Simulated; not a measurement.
Structure of amorphous B50N50 on hcp Ru (0001) (periodic cell): Atoms 1 to 48 are the crystal's; the lateral cell is the crystal's, and c was relaxed. No test for moments was run.

```
Ru24B25N25
1.0
    8.16420     0.00000     0.00000
    0.00000     9.42721     0.00000
    0.00000     0.00000    20.70182
Ru B N
48 50 50
Direct
  0.19757   0.04080   0.01988
  0.03921   0.29450   0.01813
  0.20048   0.55553   0.99333
  0.04882   0.80219   0.01766
  0.53537   0.04119   0.01578
  0.36874   0.31254   0.01086
  0.53982   0.54639   0.00257
  0.37199   0.79684   0.01715
  0.87056   0.04453   0.01463
  0.70800   0.29384   0.01450
  0.86209   0.53370   0.01268
  0.70959   0.79123   0.01589
  0.03982   0.12413   0.11807
  0.21106   0.37163   0.11751
  0.04225   0.61767   0.11476
  0.21073   0.86686   0.11987
  0.37627   0.12186   0.11903
  0.54346   0.37012   0.11719
  0.37733   0.61808   0.11434
  0.54668   0.87249   0.11816
  0.70611   0.12092   0.11887
  0.87393   0.36862   0.11782
  0.71120   0.62249   0.11676
  0.87561   0.87245   0.11894
  0.21024   0.03546   0.22047
  0.04671   0.28885   0.22192
  0.21033   0.53502   0.21876
  0.04120   0.78155   0.22167
  0.54466   0.03486   0.22258
  0.38116   0.28656   0.22251
  0.54891   0.53433   0.21768
  0.38121   0.78597   0.22006
  0.87452   0.03444   0.22181
  0.71190   0.28675   0.22187
  0.88104   0.53363   0.21912
  0.71180   0.78492   0.22283
  0.04342   0.11404   0.31912
  0.22042   0.36239   0.32253
  0.04203   0.60958   0.32423
  0.21097   0.86043   0.32019
  0.37788   0.11471   0.32150
  0.55436   0.36130   0.32584
  0.38457   0.61238   0.31720
  0.53725   0.86580   0.32886
  0.70994   0.11948   0.32396
  0.88104   0.36459   0.32114
  0.71187   0.60811   0.32194
  0.88779   0.86717   0.32837
  0.59382   0.63393   0.41046
  0.04322   0.37324   0.87974
  0.52762   0.15912   0.63460
  0.99896   0.29635   0.61170
  0.19019   0.25576   0.43490
  0.77887   0.53375   0.64679
  0.28212   0.29289   0.67215
  0.08681   0.00064   0.80913
  0.49294   0.30567   0.42420
  0.93215   0.22388   0.78974
  0.07535   0.65791   0.70152
  0.37462   0.77763   0.40635
  0.69069   0.91977   0.62350
  0.10233   0.72203   0.45873
  0.99495   0.90072   0.65826
  0.52270   0.41479   0.63543
  0.28441   0.51777   0.41946
  0.62678   0.69859   0.92137
  0.99260   0.46285   0.44755
  0.25262   0.78941   0.60815
  0.74102   0.30566   0.69963
  0.32667   0.14565   0.95236
  0.82507   0.67401   0.48232
  0.30748   0.48679   0.75834
  0.96754   0.76249   0.79859
  0.41528   0.09559   0.47139
  0.98009   0.70026   0.57738
  0.82963   0.53313   0.75908
  0.25945   0.03319   0.63286
  0.94774   0.62449   0.90555
  0.80788   0.93512   0.74118
  0.33519   0.44573   0.87206
  0.60162   0.12337   0.89382
  0.56172   0.59497   0.82435
  0.06867   0.14346   0.70215
  0.49250   0.93063   0.56536
  0.72887   0.35271   0.83628
  0.57811   0.89026   0.83343
  0.67145   0.12476   0.78600
  0.83882   0.04031   0.42570
  0.91454   0.23659   0.49711
  0.64208   0.10614   0.50906
  0.52842   0.67492   0.60496
  0.21888   0.27142   0.79439
  0.33494   0.02402   0.89222
  0.59822   0.86943   0.44065
  0.14571   0.81480   0.88989
  0.29726   0.54964   0.64476
  0.16141   0.97981   0.42579
  0.87094   0.47154   0.54582
  0.60924   0.54919   0.62955
  0.90437   0.32106   0.55980
  0.99642   0.99688   0.40276
  0.70568   0.49869   0.81224
  0.52312   0.97091   0.49258
  0.84829   0.51656   0.48196
  0.09632   0.15205   0.77565
  0.22132   0.75380   0.94631
  0.96444   0.91048   0.77919
  0.67616   0.72695   0.45967
  0.35799   0.15295   0.64939
  0.79105   0.65762   0.93463
  0.81915   0.90948   0.67317
  0.58688   0.73946   0.84955
  0.97560   0.74782   0.51095
  0.81561   0.44380   0.70211
  0.65928   0.97080   0.77954
  0.09920   0.01784   0.66482
  0.90628   0.31351   0.84202
  0.52442   0.21418   0.48160
  0.08843   0.27190   0.66378
  0.20511   0.34079   0.85572
  0.07718   0.76551   0.63595
  0.22278   0.58133   0.70869
  0.89545   0.57607   0.59761
  0.34814   0.41034   0.63039
  0.38562   0.45663   0.93894
  0.02716   0.30951   0.45298
  0.81567   0.11667   0.48704
  0.39318   0.53122   0.81778
  0.31766   0.36423   0.42694
  0.71027   0.95189   0.39643
  0.93561   0.65389   0.74856
  0.61169   0.28759   0.65440
  0.25214   0.10610   0.44733
  0.69979   0.13042   0.95194
  0.11785   0.57340   0.43471
  0.80200   0.19154   0.74224
  0.34916   0.66529   0.60411
  0.60880   0.05159   0.59473
  0.31675   0.92347   0.59141
  0.19249   0.95122   0.85890
  0.62179   0.22077   0.83777
  0.02374   0.72438   0.86026
  0.01799   0.48750   0.92507
  0.30330   0.33638   0.74299
  0.41304   0.62518   0.42012
  0.21815   0.83065   0.43509
  0.59894   0.81147   0.59324
  0.50155   0.99266   0.87679
```

The numbers are results of PBE, scalar-relativistic without spin-orbit coupling (plane waves to 420 eV, PAW), not measurements.

The film was packed at random, melted and quenched on the CHGNet potential while the crystal's atoms were held, annealed with the faces free, and all was then relaxed with DFT. N atoms were pushed apart under 1.9 Å during the dynamics, to hinder bonds among them. The hot cell started wider than the set density and was brought back towards it in steps. It is the lowest in DFT energy of 8 quenches. It is a model cell: composition and starting density were chosen by hand. No dispersion term was used.

Neighbours within Ru-Ru 3.21 Å, Ru-B 2.53 Å, Ru-N 2.39 Å, B-B 1.97 Å, B-N 1.96 Å, N-N 1.70 Å count as bonded. Two cations that share two anions don't count as bonded, nor two that share one unless they lie closer than Ru-Ru 3.12 Å, Ru-B 2.46 Å, B-B 1.80 Å.

**Question.** Which bonds join crystal and film, and how many per nm² of interface (two interfaces a cell)?

**Answer.** Ru-N: 20 (13.0 per nm²), Ru-B: 13 (8.4 per nm²).

**Question.** Give the coordination and bond lengths of the film's atoms.

**Answer.** 
The mean coordination of B by anions is 2.88 (1 with 0, 6 with 2, 40 with 3, 3 with 4); 15 close contacts or bonds to cations besides and the mean coordination of N is 3.28 (37 with 3, 12 with 4, 1 with 5). The mean B-N bond is 1.480 Å (spread 0.062 Å, 144 counted) and the mean B-B bond is 1.694 Å (spread 0.000 Å, 1 counted). The bond angle at B is mean 115.1°, spread 16.2°. The bond angle at N is mean 112.3°, spread 17.4°.
